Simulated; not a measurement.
## Alloy series in Te

Base system: Te (space group P3_121, No. 152; a = 4.6235 Å, c = 5.9044 Å; made of chains).

The other end (x = 1) is Se (space group P3_121, No. 152; made of chains): 29.24 Å³/atom, gap 1.33 eV.

Se replaces a fraction x of Te; each row is one arrangement (x, atoms in the cell, starting space group or random), fully relaxed.

Method: r2SCAN (plane waves to 500 eV, PAW, no SOC), earlier PAW set.

```
Se fraction x          volume per atom (Å³/atom)
---------------------  -------------------------
0                                         36.436
0.167 (P1, 6 atoms)                            ?
0.5 (P3_221, 6 atoms)                     32.511
0.5 (C2, 6 atoms)                         32.757
0.667 (P1, 6 atoms)                       31.602
1                                         29.242
```

### Question
Fit V(x) = (1 − x) V(0) + x V(1) − b x(1 − x) with the ends held (b = 0 is Vegard's rule) to the rows shown and predict the withheld row.

### Answer
Least squares on the printed values gives b = 0.63 Å³/atom, against 35.235 Å³/atom from the straight line alone (largest residual 0.170 Å³/atom); this predicts 35.147 Å³/atom, and the run gives 35.079 Å³/atom, 0.068 lower.

Each cell is one ordered arrangement of few atoms, which overstates ordering effects compared with a random alloy. Spin-orbit coupling, missing from the scalar runs, can matter with Te. Stability against distortions was not tested. No dispersion term is included, though the crystal is made of layers, chains or molecules, so its spacings can come out too wide.

The program is a quantum-chemistry and plane-wave code.
